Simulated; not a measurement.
Take BiOF (space group P4/nmm, No. 129; a = 3.8006 Å, c = 6.2407 Å) as the base.

(Cell as relaxed with PBE.)

Levels (PAW): PBE (420 eV, no SOC); PBEsol (420 eV, no SOC).

Each level relaxes its own structure.

```
base                      PBE    PBEsol
-------------------  --------  --------
volume per atom      15.02 Å³  14.34 Å³
lattice parameter a   3.801 Å   3.737 Å
band gap              3.15 eV   3.17 eV
```

The change: a hydrostatic pressure of 50 GPa.

| quantity | PBE | PBEsol |
|---|---|---|
| shift of the gap caused by the change | +0.78 eV | … |
| c/a ratio | 1.634 | … |
| shortest interatomic distance | 2.165 Å | … |

Problem. What does PBEsol give?

Solution. 
- shift of the gap caused by the change, PBEsol: +0.65 eV
- c/a ratio, PBEsol: 1.631
- shortest interatomic distance, PBEsol: 2.149 Å

PBE's shift of the gap caused by the change lies 0.136 eV above PBEsol's; PBE's c/a ratio lies 0.0037 above PBEsol's; PBE's shortest interatomic distance lies 0.016 Å above PBEsol's (0.7 %). Neither level is exact; PBEsol is the comparison here, not a measurement.

With Bi present, leaving out spin-orbit coupling can change the band edges. Load acts through the strain it causes; cell and atoms are relaxed under it. No phonon test of stability was made. No other phases were tried under pressure.
